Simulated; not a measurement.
Subject: the formation energy of B4C (Cm) from the elements. Reaction: C (graphite) + 4 B (R-3m) → B4C (Cm). A negative value means that the right-hand side lies lower. The value is per atom of the solid.

B4C (Cm), 15 atoms in the cell; this is a cell whose start was taken from, or built on, an entry of a structure database, and that this text hasn't matched to a measured one, k-point mesh 8×8×8 on the run's own vectors.
```
B4C
1.0
   -2.41875     0.00000     4.40178
   -4.36012     2.78638    -0.00295
   -4.36012    -2.78638    -0.00295
B C
12 3
Cartesian
 -4.67956   0.00000   0.71093
 -7.03174  -0.89726   2.26625
 -7.03174   0.89726   2.26625
 -4.08616   0.90525   2.17576
 -4.08616  -0.90525   2.17576
 -4.65698   0.00000   3.60411
 -6.47020   0.00000   0.82439
 -5.59910  -1.41750   1.34007
 -5.59910   1.41750   1.34007
 -5.52591   1.43097   3.08267
 -5.52591  -1.43097   3.08267
 -0.03151   0.00000   0.04998
 -6.38534   0.00000   3.62870
 -1.37909   0.00000   0.52318
 -9.82872   0.00000   3.93779
```

C (graphite, P6₃/mmc), 4 atoms in the cell, k-point mesh 18×18×6 on the run's own vectors. Conventional cell: a = b = 2.465 Å, c = 6.742 Å, α = β = 90.00°, γ = 120.00°.

B (R-3m), 12 atoms in the cell, k-point mesh 8×8×8 on the run's own vectors. Conventional cell: a = 4.8609 Å, b = 4.8609 Å, c = 12.4623 Å, α = 90.00°, β = 90.00°, γ = 120.00°.

Plane-wave PAW calculations with the program, its default PAW set, cutoff 500 eV. The structures are at rest with PBE+D3(BJ); other levels are single points on them. Neutral cells; Fermi-Dirac smearing of at most 0.05 eV in the solids, energies taken to zero width. The lattices are those relaxed with PBE+D3(BJ), so at other levels the solids can be strained. A dispersion term (D3(BJ), or D4 for r2SCAN) was computed beside these levels and is taken off wherever the name lacks it. Nuclei at rest; no vibrational terms. Cells are local rest points, mostly with their start's symmetry.

Q: Predict the value from r2SCAN.

A: -0.13 eV/atom, for C (graphite) + 4 B (R-3m) → B4C (Cm).
